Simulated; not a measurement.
Take KBr in the rock salt structure (space group Fm-3m, No. 225; a = 6.706 Å) as the base. Axes: x, y, z lie along the cube axes.

Computed with PBE (PAW; 420 eV plane waves; without spin-orbit coupling).

Base values:

The shortest interatomic distance is 335.3 pm and the band gap comes out as 4.31 eV.

Perturbation: a free-standing slab of 7 layers (14 atoms, 2 a layer) is cut normal to the z axis, with 15 Å of vacuum and the in-plane cell held at bulk.

Question: Estimate the effect on the shortest interatomic distance.

Answer: The shortest interatomic distance falls by 4.8 pm, from 335.3 pm to 330.5 pm.

Question: What does the calculation give for the band gap after the change?

Answer: The band gap stays 4.31 eV.

Question: Predict the new gap character.

Answer: The gap character is direct at Γ.

Question: Predict the new excess energy per area of both faces.

Answer: The excess energy per area of both faces (slab less bulk energy over the cell's area: twice a surface energy) amounts to 0.21 J/m².

Question: Predict the new change of the spacing d23 from its bulk value of 3.353 Å.

Answer: The change of the spacing d23 from its bulk value of 3.353 Å comes out as +0.1 %.

Slab and bulk use different k-meshes, which limits the precision of the excess energy. Whether these cells are dynamically stable was not tested. Labels are those of the standard path for the cell's own space group.
